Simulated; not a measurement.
Checking a run of the unnamed code on Al2FeO4 (P1, 14 atoms in the cell). The aim is a self-consistent single point with DFT, PBEsol, plane waves, default PAW files made with PBE.

Cell that was meant: a = 5.7670 Å, b = 5.7670 Å, c = 5.7670 Å, α = 60.00°, β = 60.00°, γ = 60.00°.

Part of the input:

Unnamed-code input:
```yaml
  spin_polarized: true
scf:
  occupations: { method: fermi_dirac, width: 0.1 }
  convergence: { dr2_threshold: 1.0e-01 eV }
output:
  forces: true
  eigenvalues: true
```

Log, with long lists cut:

```
WARN basis.ecutwfc = 420 eV, the default
   [... lines left out ...]
PAW frozen core: O, regenerated for the run's functional, and the local potential with it
Initial density: superposition of atomic densities (chi_scale 0.1, normalization cell, long waves kept (reshape's long-wave potential 0.19 eV rms))
Starting moments: Σ|m| = 8 μB on 2 of 14 sites
Initial wavefunctions: pseudopotential atomic-orbital guess
Eigensolver: davidson
Functional: x = pbesol(κ = 0.804, μ = 0.12345679012345678), c = pbesol(β = 0.046)
SCF iter   1: F=—  HF=-15501.390842 eV  |F-HF|=—  |Δ(HF+E_count)|=         —  Δρ=9.10e-2 (↑7.71e-2 ↓9.10e-2)  dr2=3.68e1  dr2_m=5.40e-1  M=7.999 μB ∫|m|=7.999 μB  β_m=0.30  ethr=3.10e-3  ⟨swp⟩=6.6  Hψ=7085  notcnv=0  defer=26
Mixer restart at iter 1: flushing history
all-band conjugate gradients solve this SCF's bands
preconditioner: auto → Kerker (q_TF=auto, 2.557 Å⁻¹)
   [... lines left out ...]
SCF iter  19: F=—  HF=-15496.287871 eV  |F-HF|=—  |Δ(HF+E_count)|=   1.58e-7  Δρ=4.93e-5 (↑4.93e-5 ↓4.72e-5)  dr2=1.05e-5  dr2_m=9.20e-7  M=-0.022 μB ∫|m|=7.850 μB  β_m=0.94  ethr=1.08e-8  ⟨swp⟩=2.0  Hψ=2540  notcnv=0  defer=218
SCF iter  20: F=-15496.287868 eV  HF=-15496.287871 eV  |F-HF|=2.81e-6  |Δ(HF+E_count)|=   1.94e-7  Δρ=3.20e-5 (↑3.20e-5 ↓2.73e-5)  dr2=3.14e-6  dr2_m=5.44e-7  M=-0.020 μB ∫|m|=7.850 μB  ethr=1.08e-8  ⟨swp⟩=10.1  Hψ=6836  notcnv=0
SCF 1 converged in 20 iterations: F = -15496.287868 eV  dr2 = 3.14e-6
WARN: the starting moments were not kept: 1 of 2 ended reversed and 1 kept their direction, counting a site from 0.1 μB …
   [... lines left out ...]
Absolute magnetization: 7.8507 μB (∫|ρ↑−ρ↓|, with the PAW one-centre terms)
Free energy (F): -15496.287868 eV
Fermi energy:    11.305161 eV
   [... lines left out ...]
  atom  14  O      0.56020949     0.57285033    -0.56335087
--- Stress (GPa, compression-positive) ---
       -0.867743      -0.896063       0.055958
       -0.896063      -3.749720       0.381873
        0.055959       0.381872      -3.298150
  P = ⅓ Tr σ = -2.6385 GPa (-26.385 kbar)
  The stress holds the Pulay correction. Without it, at fixed plane waves, as pw.x and ABINIT print it: P = -3.4570 GPa
```

### Question
Is this run sound? If not, what is wrong?

### Answer
The results can be used. The input holds a convergence threshold that is too loose, which can do harm: a loop that stops early leaves an energy error of second order in the density error, but errors of first order in forces and stress. Here it did none. The run converged in 20 iterations, and against the sound input the free energy hardly moves (within 1 meV/atom), the pressure stays at -2.64 GPa and the largest force stays at 1.043 eV/Å.

The sound input it was made from differs as follows (other fixes are possible):
```diff
-  convergence: { dr2_threshold: 1.0e-01 eV }
```

With that input, the run converged in 24 iterations: free energy E − TS (on the zero of these files) -15496.2879 eV; Fermi level (on the code's own zero) 11.31 eV; pressure -2.64 GPa; largest force (vector length) 1.043 eV/Å; size of the cell's spin moment 0.02 μB (DFT, PBEsol, plane waves, default PAW files made with PBE).

On the sound input: the starting cell comes from a database of published, mostly measured structures (it also holds non-ambient and calculated ones), without a prior relaxation at this level. Its atoms were displaced at random from the sites of space group no. 227. The magnetic order is the one reached from the typed start; others were not searched systematically. The program warned that a starting moment was not kept. Forces in this geometry exceed 1 eV/Å. The unnamed code's pressure includes its estimate of the finite-basis (Pulay) stress. Without the estimate this run gives -3.46 GPa. Without a gap this mesh is coarse (it stands for a supercell whose shortest vector is 17 Å).
